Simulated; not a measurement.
# Response to strain in Pt

Consider Pt in the fcc (Cu type) structure (space group Fm-3m, No. 225; a = 3.9719 Å; relaxed with 0.1 eV smearing). Axes: x, y, z lie along the cube axes.

Strains are applied to the cell and any free atomic positions relax; under biaxial strain the out-of-plane vector relaxes too; under stress the whole cell relaxes.

The values are results of PBE/PAW, scalar-relativistic without spin-orbit coupling, earlier PAW set, not measurements.

Candidates:
(a) tensor shear ε_xz = −3.25 %
(b) uniaxial stress, 3 GPa tension along x
(c) biaxial strain −4.02 %, plane normal [001], relaxed out of plane
(d) biaxial strain −2.48 %, plane normal [111], relaxed out of plane
(e) isotropic strain +2.20 %

Notes on the quantities. energy relative to the base: free energy F.

Question: Order them by energy relative to the base, lowest first.

Answer: (b) uniaxial stress, 3 GPa tension along x (+3.2 meV/atom), (a) tensor shear ε_xz = −3.25 % (+16 meV/atom), (d) biaxial strain −2.48 %, plane normal [111], relaxed out of plane (+21 meV/atom), (c) biaxial strain −4.02 %, plane normal [001], relaxed out of plane (+45 meV/atom), (e) isotropic strain +2.20 % (+48 meV/atom)

Beyond what the load breaks, stability against distortions was not tested. The final runs are not spin-polarised. Pt lies near a magnetic instability that expansion can trigger; it was not tested.
